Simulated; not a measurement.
## P4/mmm SrVHO2: magnetic orders

Take SrVHO2 (space group P4/mmm, No. 123; the known oxyhydride usually written SrVO2H) as the base.

```
CELL_PARAMETERS angstrom
      3.84336     0.00000     0.00000
      0.00000     3.84336     0.00000
      0.00000     0.00000     3.63844
ATOMIC_POSITIONS crystal
  Sr 0.50000 0.50000 0.50000
  V  0.00000 0.00000 0.00000
  O  0.50000 0.00000 0.00000
  O  0.00000 0.50000 0.00000
  H  0.00000 0.00000 0.50000
```

Each order is relaxed in cell and atoms; arrows give the starting signs on the magnetic atoms.

Level of theory: PBEsol, without spin-orbit coupling.

Notes on the quantities. space group: of the atoms, moments ignored.

```json
[
 {"case": "base", "space group": "P4/mmm (No. 123)", "shortest interatomic distance": "181.9 pm"},
 {"case": "↑↓ start, q = (0, 1/2, 0), 10 atoms", "space group": "Pmmm (No. 47)", "shortest interatomic distance": "181.4 pm"},
 {"case": "↑↓ start, q = (0, 1/2, 1/2), 10 atoms", "space group": "Pmmm (No. 47)", "shortest interatomic distance": "(withheld)"},
 {"case": "↑↓ start, q = (1/2, 1/2, 0), 10 atoms", "space group": "P4/mmm (No. 123)", "shortest interatomic distance": "181.4 pm"},
 {"case": "↑↓ start, q = (0, 0, 1/2), 10 atoms", "space group": "P4/mmm (No. 123)", "shortest interatomic distance": "182.0 pm"},
 {"case": "↑↓ start, q = (1/2, 1/2, 1/2), 10 atoms", "space group": "P4/mmm (No. 123)", "shortest interatomic distance": "181.4 pm"},
 {"case": "non-magnetic", "space group": "P4/mmm (No. 123)", "shortest interatomic distance": "181.9 pm"}
]
```

Q: Some entries are withheld; estimate them.

A: 
- ↑↓ start, q = (0, 1/2, 1/2), 10 atoms, shortest interatomic distance: 180.7 pm

The magnetic state is the one reached from the starting moments; the real material's order can differ, and small cells can't hold many antiferromagnetic ones. No phonon test of stability was made. Starting moments died away, wholly or in part, for the base and ↑↓ start, q = (0, 0, 1/2), 10 atoms; another magnetic solution may exist. No Hubbard U is applied, and correlation can decide whether such a compound is a metal. Spin-polarised in the final run: ↑↓ start, q = (0, 1/2, 0), 10 atoms, ↑↓ start, q = (0, 1/2, 1/2), 10 atoms, ↑↓ start, q = (1/2, 1/2, 0), 10 atoms and ↑↓ start, q = (1/2, 1/2, 1/2), 10 atoms; the other runs are not.
